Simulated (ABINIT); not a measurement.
**σxx against uniaxial strain in antifluorite Mg2Sn (space group 225): C11 (ABINIT, LDA)**

```yaml
crystal:
  lattice:
    - [0.00000, 3.33311, 3.33311]
    - [3.28311, 0.00000, 3.33311]
    - [3.28311, 3.33311, 0.00000]
  atoms:
    - { symbol: Mg, position: [0.25000, 0.25000, 0.25000] }
    - { symbol: Mg, position: [0.75000, 0.75000, 0.75000] }
    - { symbol: Sn, position: [0.00000, 0.00000, 0.00000] }
```

Level of theory: LDA (PW92), norm-conserving pseudopotentials (PseudoDojo nc-sr-04 LDA standard) (plane waves; ABINIT). Settings: pseudos = [Mg.upf, Sn.upf]; ecut = 110 Ry; occopt = 3; tsmear = 0.00036749 Ha; ngkpt = 10 10 10; nshiftk = 1; shiftk = 0 0 0; potentials = PseudoDojo nc-sr-04 LDA standard; nband = 23; kptopt = 1; nstep = 80; tolvrs = 1e-12. The cell above is the first row's. The rows stretch one cube axis (x) by the strain ε and hold the other two. Stress is positive in tension. In all rows fractional positions and the k mesh are held.

| ε (%) | σxx (GPa) |
|---|---|
| -1.5 | -1.25 |
| -1.0 | -0.84 |
| -0.5 | -0.41 |
| 0.0 | 0.01 |
| 0.5 | 0.43 |
| 1.0 | 0.82 |
| 1.5 | ? |

Problem. Using a parabola, estimate the missing σxx at ε = 1.5 from the other rows, showing the fit.

Solution. Least squares gives σxx = 0.008 + 0.8281·ε - 0.0100·ε². Residuals (row less fit): 0.007, -0.010, -0.001, 0.002, 0.010, -0.006; standard error 0.010 (degrees of freedom: 3). The slope at ε = 0, 0.8281 GPa per cent, gives C11 ≈ 100 × 0.8281 = 83 GPa, for the static lattice. At the withheld row, σxx = 0.008 + 0.8281 × 1.5 - 0.0100 × 1.5² = 1.228 GPa. The calculation gives 1.16 GPa, 0.068 GPa below the prediction (2.8 % of the range of σxx in the table). The row lies outside the fitted rows, so this is an extrapolation. From the scatter of the fitted rows alone, a prediction at this place has a standard error of 0.020 GPa, so the miss is 3.3 times that.

Carrying the step between the two nearest rows on in a straight line would have given 1.21, off by 0.05; series whose last step already gives the withheld value aren't shown. The reference cell has the volume at which an earlier scan in this program and functional put its minimum by a fit. The runs keep the symmetry of the cell, so they don't test it for distortions. The unstrained cell stands at a pressure of -0.01 GPa, and the constants belong to that pressure. By symmetry this strain leaves no force on the atoms; the largest in the rows is 0.000 eV/Å. Without a gap such slopes are sensitive to mesh and smearing. 1 of the planned runs didn't end soundly and are left out. Cutoffs and mesh are single choices, not tested for convergence of this quantity. Series with a scatter that would blur these digits, or in which a gap closes, are not shown. Strain series were run only where this level's volume lies within 10 % of a first guess from the measured size.

Terms beyond the fitted order, or numerical noise in single rows, can give a miss of this size; the table doesn't tell which.
